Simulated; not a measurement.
# W2C, response to strain

Base system: W₂C (space group P-3m1, No. 164).

```xyz
3
Lattice="3.0415 0.0000 0.0000 -1.5208 2.6340 0.0000 0.0000 0.0000 4.6473" Properties=species:S:1:pos:R:3 pbc="T T T"
C      0.0000     0.0000     0.0000
W      0.0000     1.7560     1.1828
W      1.5208     0.8780     3.4644
```

Cartesian axes are those of the cell as printed.

Strains are applied to the cell and any free atomic positions relax.

Calculations: Kohn–Sham DFT with the r2SCAN+rVV10 functional, run with PAW and 500 eV plane waves, without spin-orbit coupling.

Candidates:
(a) uniaxial strain ε_zz = +2.73 %
(b) isotropic strain −0.69 %
(c) isotropic strain −1.60 %

Notes on the quantities. energy relative to the base: free energy F.

### Question
Order them by energy relative to the base, highest first.

### Answer
(c) isotropic strain −1.60 % (+32 meV/atom), (a) uniaxial strain ε_zz = +2.73 % (+15 meV/atom), (b) isotropic strain −0.69 % (+5.8 meV/atom)

Without a gap, meshes like the base's 18×18×10 leave anisotropic stresses uncertain by several tenths of a GPa, and small strain energies with them. No phonon test of stability was made. All final runs are without spin polarisation.
